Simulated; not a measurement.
**Defect calculation: B vacancy in hypothetical monolayer BP**

Level of theory: PBE, PAW (plane waves to 420 eV). The supercell holds 32 host sites (4×4×1 repeats of a cell of 2 atoms), with a 3×3×1 Γ-centred k-point sampling for the final energies. Site at the start: the B site. These values are not converged in cell size to better than tenths of an eV.  Spin–orbit coupling is left out. Each state is the lowest found from its start.

```json
[
 {"charge": "0", "moment (μB)": "1.0", "point group": "Cs", "largest move off a lattice site (Å)": "0.55", "above the lowest spin state (eV)": "0.00"},
 {"charge": "0", "moment (μB)": "1.0", "point group": "Cs", "largest move off a lattice site (Å)": "0.55", "above the lowest spin state (eV)": "0.00"}
]
```

Point groups are those of the whole cell at tolerances of 0.03 and 0.1 Å ("near" where only the looser one holds); none is given for unsettled states.

Starting moments that weren't kept: charge 0 began with 3 μB and ended with 1.0.

All states together cost around 3 core-hours (rough).
